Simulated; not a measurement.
## Response to strain in GaSe

Base system: GaSe in the beta-GaS type structure (space group P6_3/mmc, No. 194; a = 3.7536 Å, c = 16.1179 Å; layered, stacked along the Cartesian z axis). Axes: x lies along a and z along c of the hexagonal cell.

Strains are applied to the cell and any free atomic positions relax; under biaxial strain the out-of-plane vector relaxes too.

The values are results of Kohn–Sham DFT with the r2SCAN+rVV10 functional, run with PAW and 500 eV plane waves, spin-orbit coupling left out, not measurements.

Candidates:
(a) biaxial strain +1.47 %, plane normal [001], relaxed out of plane
(b) biaxial strain +4.59 %, plane normal [001], relaxed out of plane
(c) biaxial strain +4.43 %, plane normal [001], relaxed out of plane

Problem. Order them by out-of-plane strain, lowest first.

Solution. (b) biaxial strain +4.59 %, plane normal [001], relaxed out of plane (-2.67 %), (c) biaxial strain +4.43 %, plane normal [001], relaxed out of plane (-2.57 %), (a) biaxial strain +1.47 %, plane normal [001], relaxed out of plane (-0.82 %)

Stability against distortions was not tested.
